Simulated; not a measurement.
# By hand: formation energy of GaAs (wurtzite, P6₃mc) from the elements

Subject: the formation energy of GaAs (wurtzite, P6₃mc) from the elements. Reaction: Ga (Cmce) + As (R-3m) → GaAs (wurtzite). A negative value means that the right-hand side lies lower. The value is per atom of the solid.

GaAs (wurtzite, P6₃mc), 4 atoms in the cell, strained: lattice held at the given values; this is a cell whose start was taken from, or built on, an entry of a structure database, and that this text hasn't matched to a measured one. Conventional cell: a = b = 3.9936 Å, c = 6.5861 Å, α = β = 90.00°, γ = 120.00°.

Method: PAW, neutral cells at 0 K with nuclei at rest, on structures from PBE+D3(BJ). The program runs with its default PAW set. Other levels take these structures. The lattices are those relaxed with PBE+D3(BJ) or held as stated, so at other levels the solids can be strained, which adds to the spread. The PAW files were made for PBE and serve at the other functionals too. Space groups of crystals are read within 0.01 Å.

Total energies of the cells in eV, at zero smearing width. They compare only within one column; the weights balance every element.

```tsv
cell	atoms	weight	r2SCAN+D4	PBEsol
GaAs (wurtzite)	4	+2	-17312.03840	-17113.67352
Ga (Cmce)	4	−1	-15161.69012	-14972.80522
As (R-3m)	2	−2	-9729.42209	-9626.04733
```

r2SCAN+D4: 2 × (-17312.03840) − (-15161.69012) − 2 × (-9729.42209) = -3.542 eV; dividing by 8 atoms gives -0.44 eV/atom.

PBEsol: 2 × (-17113.67352) − (-14972.80522) − 2 × (-9626.04733) = -2.447 eV; dividing by 8 atoms gives -0.31 eV/atom.

What follows from the r2SCAN+D4 value: A formula unit of GaAs has 2 atoms, so it forms with -0.4428 × 2 = -0.886 eV, or -85.5 kJ/mol at 96.485 kJ/mol per eV.
